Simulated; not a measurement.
The starting structures come from a database of crystals and need not be the phases stable at ambient conditions.

**Evanescent states of Cs$_{2}$AgAuCl$_{6}$ (I4/mmm, not sure to be the ambient phase, 10 atoms a cell, 31.8 Å³ an atom) along the normal of (110)**

Method: r2SCAN (plane waves, PAW).

The gap is the functional's own, uncorrected, and κ follows it; spin-orbit coupling is left out. Mid-gap values are interpolated between the computed energies.

Energies count from the valence-band top; κ is the least over a 4×4 mesh across the current. This mesh misses the valence-band top itself, so κ near that edge comes out too high, and the thicknesses below hold for this mesh only.

```csv
E (eV),κ (1/Å),where
0.03,0.074,off Γ
0.09,0.091,off Γ
0.15,0.102,off Γ
0.21,0.109,off Γ
0.27,0.113,off Γ
0.33,0.116,off Γ
0.39,0.116,off Γ
0.45,0.114,off Γ
0.51,0.109,off Γ
0.57,0.102,off Γ
0.63,0.091,off Γ
0.69,0.073,off Γ
0.75,0.039,off Γ
```

Task: How thick must the barrier be to attenuate the transmission by 10^4 when the electrodes' Fermi level lies at 0.15 eV, and what attenuation does that film give at 0.45 eV?

Result: d = 4 ln 10 / (2 × 0.102) = 45.1 Å. At 0.45 eV it gives 4 × 0.114/0.102 = 4.5 decades.
